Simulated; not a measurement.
The reference is AlN in the zinc blende structure (space group F-43m, No. 216; a = 4.403 Å). Axes: x, y, z lie along the cube axes.

Computed with Kohn–Sham DFT with the PBE functional, run with PAW and 420 eV plane waves, no SOC.

For the base:

| Property | Result |
|---|---|
| Band gap | 3.31 eV |
| Smallest direct gap | 3.98 eV |

It is then changed as follows: a free-standing slab of 7 layers (14 atoms, 2 a layer) is cut normal to [110], with 15 Å of vacuum and the in-plane cell held at bulk.

Estimate the effect on the excess energy per area of both faces.

The excess energy per area of both faces (slab less bulk energy over the cell's area: twice a surface energy) amounts to 4.45 J/m².

What does the calculation give for the band gap after the change?

The band gap shrinks by 0.78 eV, from 3.31 eV to 2.53 eV.

Predict the new smallest direct gap.

The smallest direct gap decreases by 1.231 eV (3.98 eV → 2.74 eV).

The excess energy carries the mismatch between the slab's and the bulk's meshes. No phonon test of stability was made. This is not the structure that AlN has at room temperature and ambient pressure.
